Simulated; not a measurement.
# Effect of isotropic strain +0.60 % on SnO

Take SnO (space group P4/nmm, No. 129; a = 3.769 Å, c = 4.557 Å; layered, stacked along the Cartesian z axis; relaxed with 0.1 eV smearing) as the base.

It is then changed as follows: an isotropic linear strain of +0.60 %; the atoms relax in the strained cell.

All numbers come from an electronic-structure code, PBEsol-D3(BJ), PAW, cutoff 420 eV, without spin-orbit coupling. Γ-centred 15×15×13 mesh, Fermi–Dirac width 0.1 eV.

| quantity | base | changed | shift |
|---|---|---|---|
| volume per atom | 16.18 Å³ | 16.47 Å³ | +0.29 Å³ |
| space group | P4/nmm (No. 129) | P4/nmm (No. 129) | – |
| shortest interatomic distance | 2.211 Å | 2.217 Å | +0.006 Å |
| energy relative to the base (free energy F) | 0 meV/atom | +0.9 meV/atom | +0.9 meV/atom |
| pressure (mean of the normal stresses, compression positive) | 0.0 GPa | -1.0 GPa | -1.0 GPa |
| band gap | zero | zero | – |
| largest internal atomic displacement | – | 0.013 Å | – |

No phonon test of stability was made. All final runs are without spin polarisation. The zero or small gap of SnO can change with the level of theory.
